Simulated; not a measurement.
# A self-consistent single point of CaMgNi₄ (R3m, 6 atoms in the cell) with the unnamed code

Method of the run: LDA (PW92), default PAW files made with PBE (plane waves; the unnamed code).

The input file:

Unnamed-code input:
```yaml
crystal:
  lattice:
    - [0.000000, 3.482481, 3.482481]
    - [3.482481, 0.000000, 3.482481]
    - [3.482481, 3.482481, 0.000000]
  atoms:
    - { symbol: Ca, position: [0.504145, 0.504145, 0.504145] }
    - { symbol: Mg, position: [0.750000, 0.750000, 0.750000] }
    - { symbol: Ni, position: [0.124060, 0.124060, 0.124060], spin: 2.0 }
    - { symbol: Ni, position: [0.627820, 0.124060, 0.124060], spin: 2.0 }
    - { symbol: Ni, position: [0.124060, 0.124060, 0.627820], spin: 2.0 }
    - { symbol: Ni, position: [0.124060, 0.627820, 0.124060], spin: 2.0 }
basis:
  ecutwfc: 30.9 Ry
kpoints:
  mp_grid: { grid: [6, 6, 6] }
hamiltonian:
  xc: lda
  pseudopotentials: { kind: paw }
magnetization:
  spin_polarized: true
scf:
  occupations: { method: fermi_dirac, width: 0.0073 Ry }
output:
  forces: true
  eigenvalues: true
  stress: true
```

Output, abridged:

```
WARN dft: RAYON_NUM_THREADS=1 ignored (pool sized by the plan → 1); use --threads N
Pseudopotentials: kind: paw
Pseudopotential: Ca, paw, valence charge 10
Pseudopotential: Mg, paw, valence charge 10
Pseudopotential: Ni, paw, valence charge 18
Crystal: 6 atoms, lattice volume = 84.469 Å³
Basis set: ecut = 420.4159175005146 eV, 1639 PW (Γ)
Bands: 60, of which v1, the nominal top of the filled ones, is band 46 counted from 1 (45 counted from 0)
Symmetry: 6 space group operations
Space group: R3m (ITA 160), of the structure as read, at distance tolerance 4.4e-5 Å
Magnetic group: BNS 160.65 (UNI 1295), of the structure as read, at distance tolerance 4.4e-5 Å
k-points: 32 of 216 (time reversal used)
PAW frozen core: Ca, regenerated for the run's functional, and the local potential with it
PAW frozen core: Mg, regenerated for the run's functional, and the local potential with it
PAW frozen core: Ni, regenerated for the run's functional, and the local potential with it
Initial density: superposition of atomic densities (chi_scale 0.1, normalization cell, long waves kept (reshape's long-wave potential 0.00 eV rms))
Starting moments: Σ|m| = 8 μB on 4 of 6 sites
Initial wavefunctions: pseudopotential atomic-orbital guess
Eigensolver: davidson
Functional: x = slater, c = lda
SCF iter   1: F=—  HF=-26770.496092 eV  |F-HF|=—  |Δ(HF+E_count)|=         —  Δρ=1.97e-1 (↑1.97e-1 ↓6.93e-2)  dr2=1.36e1  dr2_m=1.28e1  M=2.406 μB ∫|m|=2.895 μB  β_m=0.30  ethr=3.10e-3  ⟨swp⟩=8.2  Hψ=16999  notcnv=0  defer=27
Mixer restart at iter 1: flushing history
all-band conjugate gradients solve this SCF's bands
preconditioner: auto → Kerker (q_TF=auto, 2.767 Å⁻¹)
spin=Collinear: Kerker preconditioning applied to the charge; magnetization (m = ρ↑ − ρ↓) channel mixes plain (no charge-response kernel on spin).
SCF iter   2: F=—  HF=-26765.563992 eV  |F-HF|=—  |Δ(HF+E_count)|=    4.93e0  Δρ=1.23e-1 (↑9.39e-2 ↓1.23e-1)  dr2=1.68e0  dr2_m=8.94e0  M=1.845 μB ∫|m|=2.193 μB  β_m=0.47  ethr=3.10e-3  ⟨swp⟩=3.0  Hψ=7323  notcnv=0  defer=217
   [... lines left out ...]
SCF iter  14: F=—  HF=-26769.031981 eV  |F-HF|=—  |Δ(HF+E_count)|=   5.41e-8  Δρ=1.05e-5 (↑1.05e-5 ↓6.49e-6)  dr2=1.74e-7  dr2_m=6.23e-9  M=-0.000 μB ∫|m|=0.000 μB  β_m=0.83  ethr=8.42e-10  ⟨swp⟩=2.2  Hψ=4770  notcnv=0  defer=362
SCF iter  15: F=—  HF=-26769.031981 eV  |F-HF|=—  |Δ(HF+E_count)|=   1.36e-8  Δρ=3.49e-6 (↑2.90e-6 ↓3.49e-6)  dr2=2.47e-8  dr2_m=1.13e-9  M=-0.000 μB ∫|m|=0.000 μB  β_m=0.83  ethr=1.90e-10  ⟨swp⟩=2.1  Hψ=4768  notcnv=0  defer=362
SCF iter  16: F=—  HF=-26769.031981 eV  |F-HF|=—  |Δ(HF+E_count)|=  8.84e-10  Δρ=2.22e-6 (↑1.89e-6 ↓2.22e-6)  dr2=9.81e-9  dr2_m=4.77e-11  M=0.000 μB ∫|m|=0.000 μB  β_m=0.70  ethr=2.69e-11  ⟨swp⟩=2.0  Hψ=5072  notcnv=0  defer=362
SCF iter  17: F=-26769.031981 eV  HF=-26769.031981 eV  |F-HF|=2.96e-9  |Δ(HF+E_count)|=  9.75e-10  Δρ=1.11e-6 (↑1.11e-6 ↓1.11e-6)  dr2=3.28e-9  dr2_m=1.75e-13  M=-0.000 μB ∫|m|=0.000 μB  ethr=1.07e-11  ⟨swp⟩=8.3  Hψ=14675  notcnv=0
SCF 1 converged in 17 iterations: F = -26769.031981 eV  dr2 = 3.28e-9
WARN: the starting moments were not kept: the SCF closed with an absolute magnetisation of 2.5e-6 μB, where they sum to 8 μB in size (4 sites) …
SCF converged after 17 iterations
Magnetization: -0.0000 μB (46.0000 up, 46.0000 down)
Absolute magnetization: 0.0000 μB (∫|ρ↑−ρ↓|, with the PAW one-centre terms)
Spin contamination: 0.0000 ħ² per cell (⟨S²⟩ above its minimum at these occupations)
Per-site moments (μB) at R_I (Å): [(7.950320860080459e-8, 1.1812648325005057), (4.871781396553217e-8, 1.1902969224289315), (-5.071579509912648e-7, 1.0081368149557242), (-4.824726427224041e-7, 1.0081368149557242), (-4.824726431399508e-7, [...]
Free energy (F): -26769.031981 eV
Harris-Foulkes:  -26769.031981 eV  (|F-HF|=2.96e-9)
Internal energy: -26768.820381 eV  (E = F + TS)
E sigma→0 (E₀):  -26768.926181 eV
Entropy (-TS):   -0.211600 eV (-35.267 meV/atom)
Fermi energy:    13.006741 eV
--- Per-component energies (eV) ---
  E_band       = -1817.835272
  E_kinetic    = 1495.588969
  E_local      = -18942.915607  (includes V_loc(G=0)·N_el)
  E_nonlocal   = 2722.118694
  E_hartree    = 7881.035654
  E_xc         = -503.480015
  E_vxc        = -646.906062  (∫ρ·V_xc dr)
  E_paw        = -7345.542709  (= ΣΔE_a)
  E_vpaw       = -2207.793059  (= ΣTr[D̂ρ^β])
  E_aug_tail   = 0.001756  (compensation charges beyond the density's cutoff)
  E_ewald      = -12077.797250
  E_core_change = 2.170127  (= ΣΔE_core)
  E_smearing   = -0.211600  (= −TS)
  E_closure    = 0.000000  (closes the sum)
   [... lines left out ...]
  max |Σ_I F_I| component: 2.24e-6 eV/Å
--- Stress (GPa, compression-positive) ---
       -7.524651       0.106801       0.106801
        0.106801      -7.524651       0.106801
        0.106801       0.106801      -7.524651
  P = ⅓ Tr σ = -7.5247 GPa (-75.247 kbar)
  The stress holds the Pulay correction. Without it, at fixed plane waves, as pw.x and ABINIT print it: P = -7.5788 GPa
--- Band table (eV; the first three rows and the last of 64) ---
  k-point 0 ↑: bands = ["-89.0108", "-88.9844", "-88.9844", "-88.9810", "-61.6292", "-50.0817", "-49.9187", "-49.9187", "-49.9180", "-49.7875", "-49.7875", "-49.7559", "-49.7559", "-49.7551", "-49.7189", "-49.7109", "-49.7109", "-29.0629", [...]
  k-point 1 ↑: bands = ["-89.0094", "-88.9857", "-88.9844", "-88.9811", "-61.6292", "-50.0728", "-49.9227", "-49.9164", "-49.9160", "-49.7857", "-49.7852", "-49.7608", "-49.7564", "-49.7552", "-49.7227", "-49.7150", "-49.7112", "-29.0629", [...]
  k-point 2 ↑: bands = ["-89.0061", "-88.9889", "-88.9844", "-88.9812", "-61.6292", "-50.0519", "-49.9337", "-49.9119", "-49.9116", "-49.7819", "-49.7787", "-49.7701", "-49.7584", "-49.7551", "-49.7316", "-49.7244", "-49.7114", "-29.0630", [...]
  k-point 31 ↓: bands = ["-89.0050", "-88.9867", "-88.9844", "-88.9844", "-61.6292", "-50.0383", "-49.9425", "-49.9101", "-49.9101", "-49.7793", "-49.7793", "-49.7750", "-49.7514", "-49.7514", "-49.7324", "-49.7324", "-49.7189", "-29.0634", [...]
```

The run converged in 17 iterations.

The starting cell comes from a database of computed structures (which also holds hypothetical and non-ambient phases and stackings), without a prior relaxation at this level. Its lattice was rescaled by up to half a per cent. One atom was moved a little off its site on purpose. The starting moments vanished: the run ended non-magnetic, which need not be the lowest state. The program warned that a starting moment was not kept. With a pressure of about -8 GPa the cell is away from its equilibrium volume at this level. The unnamed code's pressure includes its estimate of the finite-basis (Pulay) stress.

Cost on one core of a shared machine: roughly 60 s.
